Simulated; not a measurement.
One hop of interstitial Na in amorphous Si27O54 (a melt-quenched model of 81 atoms), charge state +1

Defect migration in amorphous Si27O54 (a melt-quenched model of 81 atoms): interstitial Na, charge state +1. Calculation: PBE, PAW (plane waves to 420 eV).

Settings: 81 host sites, the glass model's own volume, the Γ point alone, smearing 0.01 eV, spin-restricted, no image-charge correction. No zero-point or tunnelling terms. This is one neighbourhood of one small, fast-quenched model. The charge state is imposed; whether it is stable for some Fermi level was not computed. Sites that were not tried may lie lower.

Barriers: single points on a 2×2×2 k-point mesh shifted by half a step at the bands' geometries.

| Route | Start site over the lowest site run (eV) | Hop (Å) | Forward barrier (eV) | Backward barrier (eV) | Neighbours at the start | Neighbours at the saddle | Saddle order | Forward, on the band's own sampling (eV) |
|---|---|---|---|---|---|---|---|---|
| a direct jump of one Na atom | 0.00 | 2.57 | 0.18 | 0.05 | O at 2.35, 2 O at 2.41, O at 2.70, O at 2.74; Si at 2.86 Å | O at 2.29, O at 2.34, O at 2.48, O at 2.62, O at 2.68; Si at 2.97 Å | not checked | 0.18 |

Paths come from CI-NEB runs.  
